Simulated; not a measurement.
# hcp Ti (0 0 1) on beta Si3N4 (0 0 1), one N vacancy in the third substrate plane from each interface (film strained to the substrate, started from cuts of the bulks and a machine-learned relaxation; slabs Si30N38 and Ti28, which can lie off the formulas)

A periodic stack without vacuum, hcp Ti (0 0 1) on beta Si3N4 (0 0 1), one N vacancy in the third substrate plane from each interface (film strained to the substrate, started from cuts of the bulks and a machine-learned relaxation; slabs Si30N38 and Ti28, which can lie off the formulas): substrate slab Si30N38, film Ti28, surface cells [[0, 1], [-1, 0]] and [[-3, -1], [-2, -3]], film strained by -1.4 and -1.4 %, outermost planes NSi/NSi and Ti/Ti as cut, which need not be the usual terminations and can put a slab off its formula.

The start was prepared with a machine-learned potential, and the result is one local minimum, with the in-plane cell held and forces under 0.04 eV/Å; the film can end far from its bulk form.

Calculation: PBE (plane waves to 420 eV, PAW). No spin–orbit coupling; the runs are not spin-polarised; PBE gaps are too small against experiment. Its k-point mesh 4×4×1, Fermi–Dirac width 0.05 eV.

- interface area: 50.9 Å²
- period: 23.96 Å
- heights between the nearest atoms of the two slabs at the two interfaces: 1.33 and 0.71 Å
- Si–Ti contacts across the interfaces within 1.22 times the sum of covalent radii: 28, mean 2.81 Å
- N–Ti contacts across the interfaces within 1.22 times the sum of covalent radii: 18, mean 2.27 Å

```xyz
96
Lattice="7.6635 -0.0002 -0.0602 3.8318 6.6369 -0.0519 -0.1928 -2.2978 23.9739" Properties=species:S:1:pos:R:3 pbc="T T T"
Si     3.3269     3.8586     2.2276
Si     4.9676     5.5313     0.6215
Si     2.1548     1.1381     2.2623
Si     7.6239     2.4783     0.7482
Si     8.9624     5.4429     0.7192
Si     5.1932     1.4258     2.2370
N      3.5881     2.1338     2.1649
N      7.5637     4.2619     0.3621
N      4.7796     4.8140     2.2591
N      2.2192     0.3114     0.7461
N      8.4016     2.1627     2.3113
N      5.9338     2.0465     0.8348
N      2.5112     4.1552     0.7379
N      5.0571    -0.3424     2.3473
Si     3.3844     3.8552     5.2143
Si     5.7117     5.0937     3.6648
Si     2.1751     1.1285     5.2054
Si     7.5923     2.7536     3.7163
Si     8.8221     5.3218     3.7128
Si     5.1895     1.4411     5.1794
N      3.5930     2.1328     5.2122
N      4.9552     4.6273     5.1857
N      2.1916     0.1715     3.7498
N      8.4219     2.1669     5.1674
N      6.0057     1.9604     3.7325
N      2.5522     4.2900     3.7604
N      5.0102    -0.3126     5.2082
Si     3.4180     3.8929     8.1541
Si     5.8167     5.0760     6.6342
Si     2.1965     1.1274     8.1337
Si     7.6124     2.6320     6.6295
Si     8.8314     5.3899     6.6276
Si     5.2024     1.4532     8.1130
N      3.6050     2.1569     8.1874
N      7.4125     4.3674     6.5745
N      5.0060     4.6178     8.1177
N      2.1596     0.1748     6.6738
N      8.4441     2.1481     8.0819
N      6.0253     1.9046     6.6436
N     10.2446     4.3634     6.6314
N      5.0369    -0.2867     8.1385
Si     3.4394     3.9712    11.1297
Si     5.8602     5.0671     9.5843
Si     2.2586     1.1370    11.0516
Si     7.6534     2.6516     9.5543
Si     8.8550     5.4185     9.5755
Si     5.2053     1.4983    11.0246
N      7.4575     4.3804     9.5680
N      5.0540     4.5909    11.0588
N      2.2108     0.1773     9.5890
N      8.5204     2.1808    10.9794
N      6.0396     1.9480     9.5505
N     10.2871     4.3896     9.5710
N      5.0626    -0.2406    11.0660
Si     3.4079     3.9643    14.2157
Si     5.9045     5.0559    12.5777
Si     2.2766     1.0767    13.9487
Si     7.6988     2.6789    12.4852
Si     8.9271     5.4787    12.5592
Si     5.2918     1.6044    13.9345
N      3.6424     2.1952    13.8326
N      7.5298     4.4183    12.6127
N      5.0937     4.6015    14.0303
N      2.2758     0.1462    12.4420
N      8.5287     2.0823    13.8106
N      6.0755     2.0236    12.3941
N     10.3252     4.4400    12.5124
N      5.1212    -0.1650    14.0160
Ti     3.4832     1.7625    16.1567
Ti     8.3903     2.3315    15.7340
Ti     1.1866    -0.7223    15.6810
Ti     6.1378     0.2770    15.9226
Ti    10.3019     4.2856    16.6317
Ti     4.1305    -1.4001    15.5572
Ti     5.9168     3.2880    15.9525
Ti    10.2140     2.3970    18.6645
Ti     7.6144     3.6888    18.2468
Ti     7.9474     0.6571    18.0385
Ti     5.3621     1.9038    18.3212
Ti     5.4975    -0.7696    18.5662
Ti     2.9385    -0.2812    17.9842
Ti     4.8261     4.5940    18.1888
Ti     3.8367     1.1182    20.9595
Ti     8.4070     2.7445    20.7466
Ti     1.4836    -0.1851    20.4348
Ti     6.5880     0.6106    20.6897
Ti    10.7472     4.4721    20.3706
Ti     3.7870    -1.4204    20.8423
Ti     5.5263     3.3013    20.7869
Ti    10.6843     2.8475    22.8010
Ti     7.0792     3.6945    23.0615
Ti     8.5488     1.0954    22.7581
Ti     5.6229     1.4349    23.0615
Ti     5.5834    -1.3629    23.0462
Ti     3.0839    -0.1403    23.6683
Ti     0.7584    -1.5273    22.8821
```
